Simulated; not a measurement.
# BAs: alloy series

Start from BAs in the zinc blende structure (space group F-43m, No. 216; a = 4.8093 Å).

The other end (x = 1) is BP in the zinc blende structure (space group F-43m, No. 216): 11.76 Å³/atom, gap 1.25 eV.

P replaces a fraction x of As; each row is one arrangement (x, atoms in the cell, starting space group or random), fully relaxed.

The values are results of PBE (PAW; 420 eV plane waves; no spin-orbit coupling), not measurements.

Notes on the quantities. gap character: in this cell's own zone, which can be folded; bowing parameter b of this ordering: Eg = [1−x] Eg[0] + x Eg[1] − b x [1−x].

| case | shortest interatomic distance | gap character | bowing parameter b of this ordering |
|---|---|---|---|
| base | 2.083 Å | – | – |
| x(P) = 0.25, 8 atoms, Cm | 1.970 Å | indirect, Γ → k = (0.400, 0.400, -0.167) in the run's primitive reciprocal basis | 0.4 eV |
| x(P) = 0.25, 8 atoms, P-4m2 | 2.006 Å | indirect, Γ → Z | 1.4 eV |
| x(P) = 0.25, 8 atoms, Pmm2 | 1.975 Å | indirect, Γ → Γ–Z (40 % along) | 0.4 eV |
| x(P) = 0.333, 6 atoms, Imm2 | 1.964 Å | indirect, Γ → G₀–X (50 % along) | 0.4 eV |
| x(P) = 0.5, 8 atoms, Cm | 1.958 Å | indirect, Γ → k = (0.400, 0.400, -0.167) in the run's primitive reciprocal basis | 0.3 eV |
| x(P) = 0.5, 8 atoms, Pmn2_1 | 1.958 Å | indirect, Γ → Γ–Z (40 % along) | 0.5 eV |
| x(P) = 0.667, 6 atoms, I-4m2 | ___ | ___ | 0.7 eV |

### Question
Some entries are withheld; estimate them.

### Answer

- x(P) = 0.667, 6 atoms, I-4m2, shortest interatomic distance: 1.979 Å
- x(P) = 0.667, 6 atoms, I-4m2, gap character: indirect, Γ → k = (0.143, 0.143, -0.143) in the run's primitive reciprocal basis

These are small ordered cells, not random alloys; other orderings at the same x differ. Stability against distortions was not tested. Labels are those of the standard path for the cell's own space group.
